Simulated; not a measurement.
A self-consistent single point of CsPbI₃ (Pm-3m, 5 atoms in the cell) with the unnamed code.

Level of theory: PBE-D3BJ, PAW files (plane waves; the unnamed code).

```
CsPbI3
1.0
    6.37931     0.00000     0.00000
    0.00000     6.37931     0.00000
    0.00000     0.00000     6.37931
Cs Pb I
1 1 3
Direct
  0.50000   0.50000   0.50000
  0.00000   0.00000   0.00000
  0.00000   0.00000   0.50000
  0.50000   0.00000   0.00000
  0.00000   0.50000   0.00000
```

Reference input (self-consistent single point, DFT, PBE, plane waves, PAW files): kpoints.mp_grid.grid = 4 4 4; hamiltonian.xc = pbe; hamiltonian.pseudopotentials = {kind: paw} (the program's default PAW files); scf.occupations.method = fixed. This run's input differs from it in these lines:

```diff
@@ -16,2 +16,3 @@
   xc: pbe
+  dispersion: d3bj
   pseudopotentials: { paw: { folder: ./paw }, kind: paw }
```

Log, with long lists cut:

```
SCF iter   1: F=—  HF=-40126.231391 eV  |F-HF|=—  |Δ(HF+E_count)|=         —  Δρ=1.87e-2  dr2=2.53e0  ethr=3.10e-3  ⟨swp⟩=5.5  Hψ=1577  notcnv=0  defer=51
all-band conjugate gradients solve this SCF's bands
preconditioner: auto → Resta (q_TF=auto, 2.213 Å⁻¹)
SCF iter   2: F=—  HF=-40125.390049 eV  |F-HF|=—  |Δ(HF+E_count)|=   8.41e-1  Δρ=9.45e-3  dr2=8.20e-1  ethr=3.10e-3  ⟨swp⟩=3.0  Hψ=619  notcnv=0  defer=49
   [... lines left out ...]
SCF iter   5: F=—  HF=-40125.024539 eV  |F-HF|=—  |Δ(HF+E_count)|=   2.91e-5  Δρ=1.96e-4  dr2=1.81e-4  ethr=6.55e-6  ⟨swp⟩=3.5  Hψ=787  notcnv=0  defer=58
SCF iter   6: F=—  HF=-40125.024731 eV  |F-HF|=—  |Δ(HF+E_count)|=   1.92e-4  Δρ=4.70e-5  dr2=9.16e-6  ethr=2.45e-7  ⟨swp⟩=2.0  Hψ=572  notcnv=0  defer=58
SCF iter   7: F=—  HF=-40125.024708 eV  |F-HF|=—  |Δ(HF+E_count)|=   2.28e-5  Δρ=1.05e-5  dr2=4.33e-7  ethr=1.24e-8  ⟨swp⟩=2.0  Hψ=669  notcnv=0  defer=56
SCF iter   8: F=-40125.024709 eV  HF=-40125.024708 eV  |F-HF|=7.14e-8  |Δ(HF+E_count)|=   3.92e-7  Δρ=4.11e-6  dr2=5.53e-8  ethr=1.35e-10  ⟨swp⟩=17.4  Hψ=2945  notcnv=0
SCF 1 converged in 8 iterations: F = -40125.024709 eV  dr2 = 5.53e-8
Free energy (F): -40125.024709 eV
Internal energy: -40125.024709 eV  (E = F + TS)
E sigma→0 (E₀):  -40125.024709 eV
Fermi energy:    3.786443 eV
--- Forces (eV/Å), atoms counted from 1 ---
  atom   1  Cs     0.00000000    -0.00000000     0.00000000
   [... zero for the other atoms too ...]
--- Stress (GPa, compression-positive) ---
       -0.548261       0.000000      -0.000000
        0.000000      -0.548261       0.000000
        0.000000      -0.000000      -0.548261
  P = ⅓ Tr σ = -0.5483 GPa (-5.483 kbar)
  The stress holds the Pulay correction. Without it, at fixed plane waves, as pw.x and ABINIT print it: P = -0.5568 GPa
```

The run converged in 8 iterations. Against the reference run the pressure goes from 0.20 to -0.55 GPa and the gap on the mesh stays at 1.462 eV.

The starting cell comes from a database of computed structures (which also holds hypothetical and non-ambient phases and stackings), without a prior relaxation at this level. Its lattice was rescaled by a random factor within 2.5 % of one. Spin-orbit coupling is off. The unnamed code's pressure includes its estimate of the finite-basis (Pulay) stress.

Keys are those of the unnamed code.
